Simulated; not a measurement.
Start of a relaxation of WTe2 on HfS2 (HfS2 octahedral (1T); WTe2 trigonal-prismatic (1H), a metastable form; layers strained to one cell):

```
CELL_PARAMETERS angstrom
      3.61773     0.00000     0.00000
     -1.80887     3.13305     0.00000
      0.00000     0.00000    27.62000
ATOMIC_POSITIONS crystal
  S  0.66667 0.33333 0.32585
  Hf 0.00000 0.00000 0.37835
  S  0.33333 0.66667 0.43085
  Te 0.66667 0.33333 0.54308
  W  0.33333 0.66667 0.60862
  Te 0.66667 0.33333 0.67415
```

Computed with PBE+D3(BJ) (plane waves to 420 eV, PAW). No spin–orbit coupling. Its k-point mesh 9×9×1, Fermi–Dirac width 0.01 eV. A dipole correction is on.

Held fixed: the whole cell; free forces relaxed under 0.012 eV/Å.

Task: What does it relax into, and how much energy is released?

Result: The energy falls by 0.013 eV, and the end has space group P3m1, which the start had and the run cannot lower; the largest move of an atom within the cell is 0.064 Å (Te6).

```
CELL_PARAMETERS angstrom
      3.61773     0.00000     0.00000
     -1.80887     3.13305     0.00000
      0.00000     0.00000    27.62000
ATOMIC_POSITIONS crystal
  S  0.66667 0.33333 0.32696
  Hf 0.00000 0.00000 0.37953
  S  0.33333 0.66667 0.43244
  Te 0.66667 0.33333 0.54282
  W  0.33333 0.66667 0.60732
  Te 0.66667 0.33333 0.67182
```
